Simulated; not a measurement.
## PtS: band gap against strain

PtS (P4_2/mmc, 18.318 Å³/atom and stress up to 0.01 GPa in the relaxed cell, c along z) under an equal strain ε along all three axes. PBEsol in a plane-wave DFT program (PAW, default set), 420 eV, 10×10×6 Γ-centred mesh, Fermi-Dirac smearing 0.05 eV; ions are relaxed, or left where forces stay under 0.02 eV/Å, within the symmetry of each cell. Gaps are the smallest over the k-mesh and a band path, without spin-orbit coupling; in all rows the valence edge lies at about 1.3 Å⁻¹ from Γ and the conduction edge at about 1.3 Å⁻¹ from Γ.

Here s stands for strain and Eg for gap.

| strain (%) | gap (eV) |
|---|---|
| 0.00 | 0.52 |
| 0.60 | 0.44 |
| 1.20 | 0.36 |
| 1.80 | 0.28 |
| 3.00 | ? |

Q: Fit Eg against s with a straight line, and predict the withheld value at s = 3.00.

A: Means: s 0.90000, Eg 0.400. About the means, the sum of products is -0.24000 and the sum of squares of s is 1.8000; the slope is their ratio. Least squares gives Eg = 0.520 - 0.1333·s. Residuals (row less fit): 0.000, 0.000, 0.000, 0.000; standard error 0.000 (degrees of freedom: 2). Over these rows the gap moves by about -13 eV per unit strain (the rounding of the gaps limits this slope), or -4.4 eV per unit of ln V. At the withheld row, Eg = 0.520 - 0.1333 × 3.0 = 0.120 eV. The calculation gives 0.14 eV, 0.020 eV above the prediction (5.3 % of the range of Eg in the table). The row lies outside the fitted rows, so this is an extrapolation. The scatter of the fitted rows lies at the last printed digit.

The start is a measured cell from the literature; how it stands against other phases or cation orders wasn't checked. Spin-orbit coupling is left out, which can shift this property for PtS. Rows are the converged runs of the series near zero and its far end; series whose fitted rows scatter by over a few per cent of the range, as at a crossing or softening among them, aren't shown in this form, nor equations of state whose B0' disagrees with the runs' pressures. Most that stay on the fit to the last digits aren't either.
